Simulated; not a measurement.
# How the band gap of HfO2 (Pca2₁, No. 29, 12 atoms in the cell; start mp-685097; a measured phase of this formula has another space group) moves with the method

No measured value is used here.

| level (code) | value (eV) | cell (Å³/atom) |
|---|---|---|
| LDA | 4.33 | 10.73 |
| PBE+SOC | 4.43 (indirect) | 11.02 |
| PBEsol+SOC | 4.32 (indirect) | 11.02 |
| PBE-D3(BJ) | ? | 11.22 |
| r²SCAN+SOC | 4.94 (indirect) | 11.02 |
| r²SCAN+rVV10 | 4.94 | 11.03 |
| dielectric-dependent PBEsol hybrid | 6.26 | 11.02 |
| HSE06+SOC | ? | 11.02 |
| PBE0 | ? | 11.02 |

### Question
Complete the blanks.

### Answer

- PBE-D3(BJ), value (eV): 4.40
- HSE06+SOC, value (eV): 6.12 (indirect)
- PBE0, value (eV): 6.92

Computed values are for a static lattice. Levels without +SOC have no spin–orbit coupling; where heavier elements are present it shifts gaps, mostly down, and can invert bands.  The dielectric-dependent PBEsol hybrid took an exact-exchange fraction of 0.195 (1/ε∞ as computed). PBE+SOC, PBEsol+SOC, r²SCAN+SOC: the gap is read on the k mesh or supercell of the run alone and can be too large. Values are at the PBEsol cell; LDA at the level's own equilibrium cell; PBE-D3(BJ) at the level's own equilibrium cell; r²SCAN+rVV10 at the level's own relaxed cell. Cutoffs and k meshes differ between the levels. The program's density-functional and Hartree–Fock values are scalar-relativistic unless marked +SOC, with PAW data made under PBE.

A start named mp-… is a Materials Project structure, which need not be a measured phase.
